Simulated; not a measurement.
rock salt PbSe, (001) cell, strained to PbSe -1.0% (held in plane at the lattice of PbSe strained by -1 %): strain -0.98 and -0.98 % in plane, +0.18 % along the normal after relaxing.

```yaml
crystal:
  lattice:
    - [4.35337, 0.00000, 0.00000]
    - [0.00000, 4.35337, 0.00000]
    - [0.00000, 0.00000, 6.22886]
  atoms:
    - { symbol: Pb, position: [0.00000, 0.00000, 0.00000] }
    - { symbol: Se, position: [0.50000, 0.50000, 0.00000] }
    - { symbol: Pb, position: [0.50000, 0.50000, 0.50000] }
    - { symbol: Se, position: [0.00000, 0.00000, 0.50000] }
```

Methods: PBE (plane waves to 420 eV, PAW); r2SCAN (plane waves to 500 eV, PAW); PBE with spin-orbit coupling (plane waves to 420 eV, PAW); HSE06 (plane waves to 420 eV, PAW); HSE06 with spin-orbit coupling (plane waves to 420 eV, PAW). Geometries and values that name no level are of the first. Values not marked SOC have no spin–orbit coupling. Its k-point mesh 7×7×5, Fermi–Dirac width 0.01 eV. HSE06 ran on meshes of its own (5×5×3, 4×4×3); its edges and gaps are taken over the mesh and over extra points off it, mostly where PBE has its edges.

All levels ran on one geometry.

| level | mesh | gap (eV) | valence edge over the mean potential (eV) | conduction edge (eV) |
|---|---|---|---|---|
| PBE | 7×7×5 | 0.38 | 2.97 | 3.34 |
| r2SCAN | 7×7×5 | 0.67 | 2.81 | 3.48 |
| HSE06 | 5×5×3 | 0.78 | 2.69 | 3.47 |
| PBE+SOC | 7×7×5 | 0.12 | 2.84 | 2.96 |
| HSE06+SOC | 4×4×3 | 0.22 | 2.70 | 2.92 |
